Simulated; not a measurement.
The parent structure is Cu3N (space group Pm-3m, No. 221).

```
Cu3N
1.0
    3.78721     0.00000     0.00000
    0.00000     3.78721     0.00000
    0.00000     0.00000     3.78721
N Cu
1 3
Direct
  0.00000   0.00000   0.00000
  0.50000   0.00000   0.00000
  0.00000   0.00000   0.50000
  0.00000   0.50000   0.00000
```

Cartesian axes are those of the cell as printed.

All numbers come from r2SCAN (PAW; 500 eV plane waves; no spin-orbit coupling).

For the base:

Valley order: M along ⟨110⟩ 0.23 eV; Γ 1.21 eV

Perturbation: uniaxial stress, 0.5 GPa tension along x, with the cell and atoms free to relax against it.

### Question
What happens to the valley order and strain response?

### Answer
The valley order (the lowest conduction-band minima on the path, energy above the VBM, named in the base's zone) goes from M along ⟨110⟩ 0.23 eV; Γ 1.21 eV to M along [101] 0.24 eV; M along [011] 0.24 eV; Γ 1.20 eV; the strain response (xx, yy, zz) is (+0.20, −0.04, −0.04) %.

The levels and masses belong to the bands next to the band gap. Stability under load was not tested beyond the relaxation. The final runs are not spin-polarised.
